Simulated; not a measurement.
The starting structures come from a database of crystals and need not be the phases stable at ambient conditions.

 Where the default PAW files enter, the runs use the earlier of the program's two default sets.

By PBEsol, the system below comes out a metal.

Without scattering a metal conducts by its projected Fermi surface.

Consider the following.

```
CELL_PARAMETERS angstrom
      4.00528     0.00000     0.00000
     -2.00264     3.46867     0.00000
      0.00000     0.00000     5.01505
ATOMIC_POSITIONS crystal
  Co 0.66667 0.33333 0.25000
  Co 0.33333 0.66667 0.75000
  Co 0.00000 0.00000 0.50000
  Co 0.00000 0.00000 0.00000
  Ge 0.33333 0.66667 0.25000
  Ge 0.66667 0.33333 0.75000
```

Space group of this cell: P6_3/mmc. The cell is taken as given; by PBEsol its mean pressure is -9.4 GPa.

Signs of the converged moments (0: under 0.4 μB), in the order of the atoms: 0 0 0 0 0 0.

The current flows along the normal of the first two printed cell vectors, the (001) plane of the conventional cell. No spin-orbit coupling; the value is a mean over 0.1 eV about the Fermi level. The run is spin-polarised; it started ferromagnetic but converged to a non-magnetic state, which was not compared with other magnetic orders.

Task: Predict the ballistic conductance per area from PBEsol.

Result: 0.72 × 10¹⁵ S/m² for both spins.
